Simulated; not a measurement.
Troubleshooting the program: a failed run on a (111) slab of Sn (cut from a parent of space group no. 141; 16 atoms in the cell). The aim is a self-consistent single point with DFT, PBEsol, plane waves, PAW files made with PBE.

Cell that was meant: a = 6.5540 Å, b = 6.5540 Å, c = 19.5072 Å, α = 90.00°, β = 90.00°, γ = 103.20°.

Part of the input:

Input:
```yaml
  pseudopotentials: { paw: { folder: ./paw }, kind: paw }
scf:
  occupations: { method: cold, width: 0.1 }
  max_iter: 2
output:
  forces: true
  eigenvalues: true
```

Output, abridged:

```
SCF iter   1: F=—  HF=-95194.436132 eV  |F-HF|=—  |Δ(HF+E_count)|=         —  Δρ=1.17e-2  dr2=5.59e0  ethr=2.39e-3  ⟨swp⟩=10.8  Hψ=8058  notcnv=0
all-band conjugate gradients solve this SCF's bands
preconditioner: auto → LDOS
SCF iter   2: F=—  HF=-95193.810029 eV  |F-HF|=—  |Δ(HF+E_count)|=   6.26e-1  S|Δr|=    0.00e0  Δρ=5.89e-3  dr2=3.22e-1  ethr=2.39e-3  ⟨swp⟩=9.2  Hψ=5354  notcnv=0
Error: did not converge after 2 iterations: dr2 = 3.22e-1 (threshold 1.00e-7), under the density mixer `msr1`, which `scf.mixing.algorithm: auto` chose by the deck's other keys (type `scf.mixing.algorithm: msr1` to keep it); raise `scf.max_iter`, which need not help a stalled SCF, or adjust the mixing (`scf.mixing`) or, under a smearing, its width (`scf.occupations.width`, in either direction: another width is another result); this SCF holds its density and magnetisation to the symmetry operations that it keeps, and cannot end on a state that breaks one of them: if the state sought breaks one, re-run with `crystal.symmetry.detect: false`, without `crystal.symmetry.time_reversal: [...]
```

Q: What is wrong, and how is it fixed?

A: The fault is an iteration limit that is too low. The loop is cut before its threshold is met, so whatever is printed at the end is not self-consistent. To fix it, raise the limit, or leave it to the default. The run ended unconverged after 2 iterations.

The sound input it was made from differs as follows (other fixes are possible):
```diff
-  max_iter: 2
```

With that input, the run converged in 9 iterations: free energy E − TS (on the zero of these files) -95193.7004 eV; Fermi level (on the code's own zero) 3.71 eV; pressure averaged over the cell with its vacuum -0.60 GPa; largest force (vector length) 0.531 eV/Å (DFT, PBEsol, plane waves, PAW files made with PBE).

On the sound input: the starting cell comes from a database of computed structures (which also holds hypothetical and non-ambient phases and stackings), without a prior relaxation at this level. The slab is cut from that crystal, and its faces are unrelaxed. Its lattice was rescaled in the plane by a random factor within 2.5 % of one.
